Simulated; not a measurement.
Worked calculations on one periodic cell of amorphous Al$_{54}$N$_{54}$: Al54N54, 108 atoms, volume 1206.6 Å³, made by a melt-quench on the CHGNet potential and relaxed with DFT. N atoms were pushed apart under 1.9 Å during the dynamics, to hinder bonds among them. It is a model cell: composition and starting density were chosen by hand, and all elements were melted together. Cycles of charging were run to anneal it. Level of theory: PBE, scalar-relativistic without spin-orbit coupling (plane waves to 420 eV, PAW). Sampling: a 2×2×2 Γ-centred mesh; Fermi-Dirac width 0.02 eV; no spin polarisation. Its volume was relaxed, its shape was held as a cube, and it stands at a mean pressure of 0.9 GPa with stress components up to 4.7 GPa; the relaxation ran on the zone centre alone. Its density went from a set 2.91 to 3.05 g/cm³. The cell is small and was quenched far faster than a real film, so it is one sample of the glass.

Problem. Count formal charges (Al +3, N -3). What does the count lead one to expect at the Fermi level, and what does the calculation give?

Solution. 54 × (+3) + 54 × (-3) = 0. The charges balance, so the anion-derived valence states can be full and a gap can open. On this mesh the highest filled and lowest empty level lie 1.76 eV apart, the PBE gap of this cell, with a localised state at one edge or both.

Four energies for an added electron at PBE on the zone centre alone (charged cells in a uniform background, spin-polarised): neutral at the neutral geometry -49874.515 eV; charged at the neutral geometry -49865.423 eV; charged and relaxed -49865.492 eV; neutral at the charged geometry -49874.380 eV.

Problem. Find the two relaxation energies and their sum, the reorganisation energy.

Solution. On charging: -49865.423 − (-49865.492) = 0.069 eV. On discharging: -49874.380 − (-49874.515) = 0.135 eV. The sum is 0.204 eV. The carrier's level spreads over 43 of the 108 atoms' worth, more than a fifth of the atoms or a third of the atoms of its main element (six at least), and the sum is small, so it counts as a band carrier, whose relaxation energy shrinks as the cell grows. PBE's self-interaction favours spread-out carriers, so a hybrid can localise more.

Four energies for a hole at PBE on the zone centre alone (charged cells in a uniform background, spin-polarised): neutral at the neutral geometry -49874.515 eV; charged at the neutral geometry -49881.545 eV; charged and relaxed -49881.777 eV; neutral at the charged geometry -49874.064 eV.

Problem. Find the two relaxation energies and their sum, the reorganisation energy.

Solution. On charging: -49881.545 − (-49881.777) = 0.232 eV. On discharging: -49874.064 − (-49874.515) = 0.451 eV. The sum is 0.683 eV. The carrier's level spreads over 3 of the 108 atoms' worth, so it counts as localised, most on one N atom with neighbours Al 1.81 Å, Al 1.84 Å, Al 1.85 Å (neutral geometry). The values are uncorrected: the image energy of a point charge in this cell, 2.84 × 14.40 / (2 × 10.6) = 1.9 eV before screening, is screened by electrons alone at the fixed geometry and by ions too after relaxing, and the carrier can be spread before it relaxes, so each term can be off by up to that value times 1/ε∞, some tenths of an eV. PBE's self-interaction favours spread-out carriers, so a hybrid can localise more.
